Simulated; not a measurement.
The reference is GeO2 in the rutile structure (space group P4_2/mnm, No. 136; a = 4.488 Å, c = 2.905 Å). Axes: x, y, z lie along a, b, c of the conventional cell.

(Cell as relaxed with PBE.)

Levels (PAW): PBE (420 eV, no SOC); r2SCAN (500 eV, without spin-orbit coupling).

Each level relaxes its own structure.

| base | PBE | r2SCAN |
|---|---|---|
| volume per atom | 9.75 Å³ | 9.31 Å³ |
| lattice parameter a | 8.480 bohr | 8.335 bohr |
| band gap | 1.23 eV | 2.51 eV |

Modification: compressive biaxial strain of 0.37 % in the plane normal to [001], as in epitaxy on a mismatched substrate; the out-of-plane cell vector and the atoms relax.

```json
[
 {"quantity": "pressure (mean of the normal stresses, compression positive)", "PBE": "7.8 kbar", "r2SCAN": "10.2 kbar"},
 {"quantity": "valence-band top at Γ (three highest levels, from the VBM)", "PBE": "0.00, -0.79, -0.79 eV", "r2SCAN": "0.00, -0.81, -0.81 eV"},
 {"quantity": "band gap", "PBE": "1.25 eV", "r2SCAN": "2.55 eV"}
]
```

PBE's pressure lies 2.49 kbar below r2SCAN's; PBE's band gap lies 1.30 eV below r2SCAN's. Neither level is exact; r2SCAN is the comparison here, not a measurement.

Stability against distortions was not tested.
